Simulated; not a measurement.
How far PBE and r2SCAN part for LiCl, uniaxial stress, 2 GPa tension along x

Consider LiCl in the rock salt structure (space group Fm-3m, No. 225; a = 5.150 Å). Axes: x, y, z lie along the cube axes.

(Cell as relaxed with PBE.)

Levels (PAW): PBE (420 eV, scalar-relativistic without spin-orbit coupling); r2SCAN (500 eV, no spin-orbit coupling).

Each level relaxes its own structure.

```tsv
base	PBE	r2SCAN
volume per atom	17.08 Å³	16.70 Å³
lattice parameter a	5.150 Å	5.112 Å
band gap	6.26 eV	7.29 eV
```

Perturbation: uniaxial stress, 2 GPa tension along x; all other stress components relax to zero.

```tsv
quantity	PBE	r2SCAN
volume per atom	17.87 Å³	17.20 Å³
band gap	5.92 eV	7.02 eV
hole mass	0.54 mₑ along x, 2.6 mₑ across (at Γ)	0.59 mₑ along x, 2.1 mₑ across (at Γ)
shift of the gap caused by the change	-0.34 eV	-0.27 eV
```

PBE's volume per atom lies 0.67 Å³ above r2SCAN's (3.9 %); PBE's band gap lies 1.10 eV below r2SCAN's; PBE's shift of the gap caused by the change lies 0.07 eV below r2SCAN's. Neither level is exact; r2SCAN is the comparison here, not a measurement.

Load acts through the strain it causes; cell and atoms are relaxed under it. Masses are band curvatures over ±0.01 Å⁻¹ around the edge. Beyond what the load breaks, stability against distortions was not tested.
